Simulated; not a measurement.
The parent structure is ZnS in the wurtzite structure (space group P6_3mc, No. 186; a = 3.782 Å, c = 6.208 Å).

Computed with PBEsol (plane waves to 420 eV, PAW, no spin-orbit coupling).

One change was made to it. Results:

```csv
quantity,base,after
c/a ratio,1.641,1.176
band gap,2.15 eV,zero
lattice parameter a,3.782 Å,4.395 Å
```

Task: Name the change that was made.
A. Zn → Hg
B. Zn → Cd
C. S → P
D. Zn → Si

Result: D, Zn → Si. For comparison, the lattice parameter a in the other runs: S → P gives 3.501 Å; Zn → Hg gives 4.157 Å; Zn → Cd gives 4.124 Å.

Spin-orbit coupling, missing from the scalar runs, can matter with Hg. Stability against distortions was not tested. As relaxed here, SiS is a hypothetical phase, not in the database extracts checked. For ZnP and HgS in this form, whether it has been made was not checked. All final runs are without spin polarisation. SiS and ZnP changed shape or symmetry markedly on relaxing and may have left the parent's structure type. This is not the structure that HgS has at room temperature and ambient pressure. A zero or small gap of SiS and HgS can be the functional's error rather than a property of the material.

The program is an electronic-structure code.
